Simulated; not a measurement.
# A computed series for ZnSiP2: response to strain

Base system: ZnSiP2 in the chalcopyrite structure (space group I-42d, No. 122; a = 5.306 Å, c = 10.380 Å). Axes: x, y, z lie along a, b, c of the conventional cell.

Strains are applied to the cell and any free atomic positions relax; under biaxial strain the out-of-plane vector relaxes too.

Method: DFT with LDA, PAW potentials and a 420 eV plane-wave cutoff, without spin-orbit coupling.

Notes on the quantities. energy relative to the base: free energy F.

| change | hole mass | energy relative to the base | volume per atom |
|---|---|---|---|
| base | 0.17 mₑ along c, 0.36 mₑ across (at Γ) | 0 meV/atom | 18.27 Å³ |
| biaxial strain +0.75 %, plane normal [001], relaxed out of plane | 0.17 mₑ out of plane, 0.36 mₑ in plane (at Γ) | +1.0 meV/atom | 18.41 Å³ |
| biaxial strain +1.50 %, plane normal [001], relaxed out of plane | 0.16 mₑ out of plane, 0.35 mₑ in plane (at Γ) | ___ | ___ |
| biaxial strain +2.25 %, plane normal [001], relaxed out of plane | 0.16 mₑ out of plane, 0.35 mₑ in plane (at Γ) | +8.3 meV/atom | 18.68 Å³ |
| biaxial strain +3.00 %, plane normal [001], relaxed out of plane | 0.16 mₑ out of plane, 0.36 mₑ in plane (at Γ) | +14 meV/atom | 18.80 Å³ |

Q: Fill in the withheld entries from the trend.

A: 
- biaxial strain +1.50 %, plane normal [001], relaxed out of plane, energy relative to the base: +3.8 meV/atom
- biaxial strain +1.50 %, plane normal [001], relaxed out of plane, volume per atom: 18.54 Å³

The levels and masses belong to the bands next to the band gap. Effective masses come from finite differences of ±0.01 Å⁻¹. Whether these cells are dynamically stable was not tested.
